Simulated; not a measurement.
Coverage and cell size: H on the (0001) surface of MoP (cut with top plane P), one adsorbate a cell, in 1x1 (9 Å²) and 2x2 (36 Å²) cells. Symmetry keeps H on the axis of its starting site as the slab relaxes, so a site needn't be a minimum. Energies against ½ H2(g), without zero-point or thermal terms.

Computed with PBE (plane waves to 420 eV, PAW).

```tsv
site, area an adsorbate	atoms	E_ads (eV)	height (Å)	Δ work function (eV)	rough cost
over Mo at depth 1.6 Å, 9 Å²	8	0.38	0.16	[?]	around 60 core-seconds (rough)
over Mo at depth 1.6 Å, 36 Å²	29	[?]	0.19	0.24	roughly 10 core-minutes
top P, 9 Å²	8	-0.59	1.42	-2.66	about 40 core-seconds (a rough figure)
top P, 36 Å²	29	[?]	1.32	[?]	around 8 core-minutes (rough)
```

Problem. Complete the blanks.

Solution. 
- over Mo at depth 1.6 Å, 9 Å², Δ work function (eV): -0.66
- over Mo at depth 1.6 Å, 36 Å², E_ads (eV): 0.12
- top P, 36 Å², E_ads (eV): -0.76
- top P, 36 Å², Δ work function (eV): -0.21
